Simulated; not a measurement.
BeO, point defects

Start from a 32-atom supercell of BeO in the wurtzite structure (space group P6_3mc, No. 186; a = 2.712 Å, c = 4.405 Å) at its relaxed geometry.

One neutral defect a cell, atoms relaxed at fixed cell.

Level of theory: PBE, no SOC.

Before the change:

The gap of the supercell comes out as 7.45 eV.

The aim is a gap of the supercell between 5.22 eV and 5.66 eV. Which of these changes reaches it?
A. Ba on a Be site
B. Li interstitial (started 1.58 Å from the nearest host atom)
C. V on a Be site

A, Ba on a Be site. It gives 5.51 eV; V on a Be site gives 0.39 eV; Li interstitial (started 1.58 Å from the nearest host atom) gives 0.58 eV. Changes not listed may reach it too

The magnetic state is the one reached from the starting moments; the real material's order can differ, and small cells can't hold many antiferromagnetic ones. In so small a cell the defect repeats every few ångströms: this is an ordered compound, not a dilute defect. In the large cells the bands are folded and the gap is read at a few points only. Seeded moments were not kept for Ba on a Be site. Where the two band edges lie in opposite spin channels, the gap is a spin-flip gap.
